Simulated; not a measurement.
Base system: AgCl in the rock salt structure (space group Fm-3m, No. 225; a = 5.611 Å). Axes: x, y, z lie along the cube axes.

Level of theory: PBE/PAW, without spin-orbit coupling.

Modification: a free-standing slab of 7 layers (14 atoms, 2 a layer) is cut normal to the z axis, with 15 Å of vacuum and the in-plane cell held at bulk.

Estimate the effect on the gap character and excess energy per area of both faces.

The gap character comes out as indirect, X → Γ; the excess energy per area of both faces (slab less bulk energy over the cell's area: twice a surface energy) comes out as 0.25 J/m².

Slab and bulk use different k-meshes, which limits the precision of the excess energy. No phonon test of stability was made. Labels are those of the standard path for the cell's own space group.
